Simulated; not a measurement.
GaP under load (space group I-4m2), PBE with spin-orbit coupling, rigid bands run with an electronic-structure code. Condition of this run: biaxial stress in (001) of -2.8 GPa (compression positive) (the target of the relaxation). Band gap 1.24 eV, N_c = 1.16e19 cm⁻³ and N_v = 4.86e18 cm⁻³ at 300 K, conductivity masses along z (a = (0.00, 2.78, 2.67) Å; b = (2.78, 0.00, 2.67) Å; c = (2.78, 2.78, 0.00) Å) of 0.962 mₑ (electrons) and 0.231 mₑ (holes). Take k_BT = 0.02585 eV.

Question: Find the intrinsic carrier density and the intrinsic Fermi level.

Answer: n_i = √(N_c N_v) exp(−E_g/2k_BT) = 7.51e18 × exp(−23.98) = 2.9e8 cm⁻³. The level lies (k_BT/2) ln(N_v/N_c) = -11 meV from mid-gap (positive towards the conduction band). Each 0.1 eV added to the gap lowers n_i by a factor of 6.9.

Question: What built-in voltage has an abrupt junction with N_A = 1e16 and N_D = 1e18 cm⁻³, all dopants ionised?

Answer: V_bi = E_g/e − (k_BT/e) ln(N_c N_v/(N_A N_D)) = 1.24 − 0.02585 × 8.64 = 1.02 V, for the computed gap.

Question: What thermal injection velocity √(2k_BT/πm) limits a ballistic channel along the direction named?

Answer: 5.49e6 cm/s for electrons and 1.12e7 cm/s for holes, a ratio of √(m_h/m_e) = 0.490, for dilute carriers.

Rigid bands with the computed gap; masses take one relaxation time for all states. Geometry: cell and atoms relaxed with PBEsol.
